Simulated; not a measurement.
Migration barriers of interstitials in metallic hosts: PBE bands (plane waves to 420 eV, PAW, climbing-image NEB) beside the CHGNet universal potential on its own band (it has no charge state). Forward barriers of single hops from the lowest site run, static nuclei, no finite-size correction. The rows are a random draw from the bands that converged and passed our checks of state and shape. Saddle orders were checked for a part of the study's bands only and are not shown. Spin-orbit coupling is left out. Both ends of the C hop in bcc Ta are octahedral sites, which are equivalent in the bulk crystal: their energy difference comes from the small, uneven cell (3×3×2 cubic cells), which affects that barrier too. The other bcc rows use the same 3×3×2 cell, so their barriers also carry an error from its size and shape, even where both ends have equal energies.

```
Defect                                           Route  Hop (Å), direction in the unit cell  End over start, densest mesh run (eV)                Cell and PBE mesh  CHGNet k-points  PBE (eV)  CHGNet (eV)
-----------------------------------  -----------------  -----------------------------------  -------------------------------------  -------------------------------  ---------------  --------  -----------
interstitial N in fcc Al, charge 0    N moves farthest     1.75 along (-0.25, -0.25, -0.25)                                   0.74          32 sites, 3×3×3 shifted             none      0.87          [?]
interstitial S in bcc Ta, charge 0    S moves farthest       1.65 along (0.00, 0.00, -0.50)                                   0.00          36 sites, 2×2×3 shifted             none      1.36         0.18
interstitial S in hcp Ru, charge 0    S moves farthest       2.14 along (0.00, 0.00, -0.50)                                   0.00  36 sites, 2×2×2 shifted along c             none      1.69         1.96
interstitial P in bcc W, charge 0     P moves farthest       2.24 along (-0.50, 0.50, 0.00)                                   0.00          36 sites, 2×2×3 shifted             none      0.97          [?]
interstitial Cl in fcc Cu, charge 0  Cl moves farthest     1.55 along (-0.25, -0.25, -0.25)                                   0.51          32 sites, 2×2×2 shifted             none      0.63         0.70
interstitial N in bcc Mo, charge 0    N moves farthest       1.58 along (0.00, 0.00, -0.50)                                   0.00          36 sites, 2×2×3 shifted             none      0.55         0.58
interstitial C in bcc Ta, charge 0    C moves farthest        1.65 along (0.00, 0.50, 0.00)                                   0.36          36 sites, 2×2×3 shifted             none      1.56         0.83
interstitial N in bcc Ta, charge 0    N moves farthest       1.66 along (0.00, 0.00, -0.50)                                   0.00          36 sites, 2×2×3 shifted             none      1.36         0.69
```

Question: Fill in the missing entries.

Answer: 
- interstitial P in bcc W, charge 0, CHGNet (eV): 0.24
- interstitial N in fcc Al, charge 0, CHGNet (eV): 0.43
